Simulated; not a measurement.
Start of a relaxation of tetragonal HfO2 (1 1 0) on alpha cristobalite (0 0 1), 2 Ga on Hf sites and one O taken out at each interface, 2 anions of the cut taken off so that formal charges cancel (film strained to the substrate, faces as cut), prepared with a machine-learned potential:

```yaml
crystal:
  lattice:
    - [5.08305, 0.00000, 0.01175]
    - [0.00000, 5.08305, 0.00188]
    - [2.60323, -2.53323, 25.98627]
  atoms:
    - { symbol: Si, position: [0.11123, 0.28405, 0.17117] }
    - { symbol: Si, position: [0.75831, 0.80806, 0.03437] }
    - { symbol: Si, position: [0.64422, 0.33868, 0.10342] }
    - { symbol: Si, position: [0.17243, 0.81780, 0.23840] }
    - { symbol: O, position: [0.14314, 0.50712, 0.21851] }
    - { symbol: O, position: [0.33323, 0.32074, 0.12303] }
    - { symbol: O, position: [0.69871, 0.62205, 0.07994] }
    - { symbol: O, position: [0.82141, 0.31278, 0.15064] }
    - { symbol: O, position: [0.14198, 0.99202, 0.19021] }
    - { symbol: O, position: [0.72226, 0.10835, 0.05711] }
    - { symbol: Si, position: [0.97456, 0.41927, 0.44244] }
    - { symbol: Si, position: [0.63717, 0.94257, 0.30614] }
    - { symbol: Si, position: [0.51209, 0.47661, 0.37410] }
    - { symbol: Si, position: [0.01334, 0.95061, 0.51084] }
    - { symbol: O, position: [0.00727, 0.64760, 0.48933] }
    - { symbol: O, position: [0.20325, 0.44486, 0.39566] }
    - { symbol: O, position: [0.55630, 0.76685, 0.35397] }
    - { symbol: O, position: [0.68748, 0.44824, 0.42193] }
    - { symbol: O, position: [0.94825, 0.89820, 0.28598] }
    - { symbol: O, position: [0.99336, 0.13053, 0.46429] }
    - { symbol: O, position: [0.46268, 0.86370, 0.25841] }
    - { symbol: O, position: [0.59032, 0.25248, 0.32678] }
    - { symbol: Ga, position: [0.60578, 0.50332, 0.63763] }
    - { symbol: Ga, position: [0.22789, 0.90568, 0.61923] }
    - { symbol: O, position: [0.47777, 0.66102, 0.58334] }
    - { symbol: O, position: [0.06818, 0.07034, 0.56467] }
    - { symbol: Hf, position: [0.04433, 0.54377, 0.71545] }
    - { symbol: Hf, position: [0.55463, 0.06915, 0.72612] }
    - { symbol: O, position: [0.40154, 0.72988, 0.69240] }
    - { symbol: O, position: [0.34893, 0.21014, 0.65437] }
    - { symbol: O, position: [0.94154, 0.71717, 0.64874] }
    - { symbol: O, position: [0.79791, 0.28789, 0.68056] }
    - { symbol: Hf, position: [0.55485, 0.64301, 0.83204] }
    - { symbol: Hf, position: [0.02796, 0.14395, 0.81724] }
    - { symbol: O, position: [0.85274, 0.85780, 0.75792] }
    - { symbol: O, position: [0.76749, 0.36020, 0.78111] }
    - { symbol: O, position: [0.33443, 0.86815, 0.79428] }
    - { symbol: O, position: [0.26247, 0.31639, 0.75656] }
    - { symbol: Ga, position: [0.10328, 0.54620, 0.92411] }
    - { symbol: Ga, position: [0.51423, 0.15288, 0.90707] }
    - { symbol: O, position: [0.32438, 0.32973, 0.85724] }
    - { symbol: O, position: [0.78226, 0.92812, 0.86304] }
    - { symbol: O, position: [0.82372, 0.41062, 0.88532] }
    - { symbol: O, position: [0.86978, 0.73303, 0.97857] }
    - { symbol: O, position: [0.32655, 0.81407, 0.90062] }
    - { symbol: O, position: [0.31103, 0.33952, 0.96216] }
```

Level of theory: PBE (plane waves to 420 eV, PAW). Spin–orbit coupling is left out; the runs are not spin-polarised. Its k-point mesh 5×5×1, Fermi–Dirac width 0.05 eV.

Held fixed: cell quantities a, b, gamma; free forces relaxed under 0.04 eV/Å.

Problem. What does it relax into, and how much energy is released?

Solution. The energy falls by 6.919 eV, and the end has space group P1.

```yaml
crystal:
  lattice:
    - [5.08197, 0.00024, 0.10525]
    - [0.00034, 5.08298, -0.02760]
    - [3.08359, -2.68324, 24.66969]
  atoms:
    - { symbol: Si, position: [0.99324, 0.14888, 0.16161] }
    - { symbol: Si, position: [0.69686, 0.65332, 0.01760] }
    - { symbol: Si, position: [0.54446, 0.19169, 0.08899] }
    - { symbol: Si, position: [0.02383, 0.68942, 0.23453] }
    - { symbol: O, position: [0.00921, 0.37800, 0.21186] }
    - { symbol: O, position: [0.22932, 0.19235, 0.11242] }
    - { symbol: O, position: [0.63671, 0.47371, 0.06793] }
    - { symbol: O, position: [0.71065, 0.14949, 0.13829] }
    - { symbol: O, position: [0.01115, 0.86309, 0.18427] }
    - { symbol: O, position: [0.59064, 0.95635, 0.03814] }
    - { symbol: Si, position: [0.81991, 0.35369, 0.45652] }
    - { symbol: Si, position: [0.47147, 0.81227, 0.30768] }
    - { symbol: Si, position: [0.36644, 0.35656, 0.38156] }
    - { symbol: Si, position: [0.84586, 0.90587, 0.52930] }
    - { symbol: O, position: [0.89706, 0.61396, 0.49499] }
    - { symbol: O, position: [0.07899, 0.27153, 0.41164] }
    - { symbol: O, position: [0.34876, 0.63158, 0.35466] }
    - { symbol: O, position: [0.57063, 0.41065, 0.42573] }
    - { symbol: O, position: [0.78247, 0.74642, 0.28474] }
    - { symbol: O, position: [0.72923, 0.11320, 0.49307] }
    - { symbol: O, position: [0.30257, 0.75991, 0.25719] }
    - { symbol: O, position: [0.46194, 0.12108, 0.33329] }
    - { symbol: Ga, position: [0.69615, 0.62562, 0.63530] }
    - { symbol: Ga, position: [0.27206, 0.05606, 0.61081] }
    - { symbol: O, position: [0.61110, 0.85103, 0.58164] }
    - { symbol: O, position: [0.11020, 0.02801, 0.54991] }
    - { symbol: Hf, position: [0.16612, 0.60543, 0.70964] }
    - { symbol: Hf, position: [0.72486, 0.12188, 0.72733] }
    - { symbol: O, position: [0.48764, 0.85345, 0.69045] }
    - { symbol: O, position: [0.39108, 0.39108, 0.63491] }
    - { symbol: O, position: [0.01087, 0.87534, 0.65746] }
    - { symbol: O, position: [0.87553, 0.39349, 0.67320] }
    - { symbol: Hf, position: [0.73303, 0.75662, 0.83630] }
    - { symbol: Hf, position: [0.18857, 0.25597, 0.81887] }
    - { symbol: O, position: [0.00084, 0.92446, 0.76677] }
    - { symbol: O, position: [0.90423, 0.43510, 0.77830] }
    - { symbol: O, position: [0.49628, 0.97964, 0.79859] }
    - { symbol: O, position: [0.40463, 0.38679, 0.74849] }
    - { symbol: Ga, position: [0.22611, 0.68911, 0.93035] }
    - { symbol: Ga, position: [0.64803, 0.26674, 0.91227] }
    - { symbol: O, position: [0.47219, 0.45276, 0.86468] }
    - { symbol: O, position: [0.93127, 0.06553, 0.87346] }
    - { symbol: O, position: [0.99043, 0.56311, 0.87966] }
    - { symbol: O, position: [0.00832, 0.66309, 0.99399] }
    - { symbol: O, position: [0.45913, 0.94707, 0.90838] }
    - { symbol: O, position: [0.52657, 0.51484, 0.96968] }
```
